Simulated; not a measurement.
Consider C in the diamond structure (space group Fd-3m, No. 227; a = 3.572 Å). Axes: x, y, z lie along the cube axes.

The values are results of an electronic-structure code, PBE, PAW, cutoff 420 eV, without spin-orbit coupling, earlier PAW set, not measurements.

For the base:

| Property | Value |
|---|---|
| Shortest interatomic distance | 1.547 Å |

One thing is altered: biaxial strain −3.00 %, plane normal [110], relaxed out of plane (Cartesian); in-plane vectors clamped, the third vector and the atoms free.

Problem. What happens to the in-plane stress?

Solution. The mean in-plane stress (compression positive) comes out as +41.0 GPa.

Problem. How does this affect the shortest interatomic distance?

Solution. The shortest interatomic distance shrinks by 0.0434 Å, from 1.547 Å to 1.503 Å.

Stability against distortions was not tested.
